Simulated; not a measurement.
**(SrTe)n/(NaI)m (110) superlattices, rock salt type**

Atoms and period relaxed at a fixed in-plane lattice; gaps on the mesh and listed points. Materials are held in the type named, stable or not.

Calculation: PBE (plane waves to 420 eV, PAW). Spin–orbit coupling is left out; with elements this heavy it can move edges by tenths of an eV.

| n/m | in-plane lattice | period (Å) | PBE gap (eV) |
|---|---|---|---|
| (1) 7/7 | NaI | … | … |
| (2) 1/11 | SrTe | 27.40 | 1.88 |
| (3) 3/3 | SrTe | 14.02 | 2.10 |
| (4) 7/7 | SrTe | 32.58 | 1.96 |

Task: Some entries are withheld; supply them.

Result: 
- (1) 7/7, PBE gap (eV): 1.77
- (1) 7/7, period (Å): 33.23
